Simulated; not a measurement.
# KNbO3, pressure series

Start from KNbO₃ in the cubic perovskite structure (space group Pm-3m, No. 221).

```
KNbO3
1.0
    3.99620     0.00000     0.00000
    0.00000     3.99620     0.00000
    0.00000     0.00000     3.99620
K Nb O
1 1 3
Direct
  0.00000   0.00000   0.00000
  0.50000   0.50000   0.50000
  0.00000   0.50000   0.50000
  0.50000   0.50000   0.00000
  0.50000   0.00000   0.50000
```

Cell and atoms are relaxed at each pressure.

Level of theory: r2SCAN, PAW, 500 eV (spin-orbit coupling left out).

Notes on the quantities. enthalpy: H = E + PV relative to the base's energy.

```json
[
 {"case": "base", "smallest direct gap": "2.63 eV", "volume per atom": "12.76 Å³", "enthalpy": "–"},
 {"case": "pressure −2 GPa", "smallest direct gap": "2.61 eV", "volume per atom": "12.90 Å³", "enthalpy": "-0.16 eV/atom"},
 {"case": "pressure −1 GPa", "smallest direct gap": "2.62 eV", "volume per atom": "12.83 Å³", "enthalpy": "-0.08 eV/atom"},
 {"case": "pressure 0.9 GPa", "smallest direct gap": "2.64 eV", "volume per atom": "12.71 Å³", "enthalpy": "+0.07 eV/atom"},
 {"case": "pressure 2.1 GPa", "smallest direct gap": "2.65 eV", "volume per atom": "12.63 Å³", "enthalpy": "+0.17 eV/atom"},
 {"case": "pressure 4.5 GPa", "smallest direct gap": "2.68 eV", "volume per atom": "12.49 Å³", "enthalpy": "+0.35 eV/atom"},
 {"case": "pressure 9 GPa", "smallest direct gap": "2.72 eV", "volume per atom": "12.24 Å³", "enthalpy": "+0.70 eV/atom"},
 {"case": "pressure 15 GPa", "smallest direct gap": "2.76 eV", "volume per atom": "11.94 Å³", "enthalpy": "+1.15 eV/atom"},
 {"case": "pressure 22.5 GPa", "smallest direct gap": "2.80 eV", "volume per atom": "11.62 Å³", "enthalpy": "+1.71 eV/atom"},
 {"case": "pressure 30 GPa", "smallest direct gap": "2.83 eV", "volume per atom": "11.34 Å³", "enthalpy": "+2.24 eV/atom"}
]
```

Load acts through the strain it causes; cell and atoms are relaxed under it. No phonon test of stability was made. No other phases were tried under pressure. Many cubic perovskites are stable only at high temperature; tilts and polar distortions were not tested. This is not the structure that KNbO3 has at room temperature and ambient pressure.
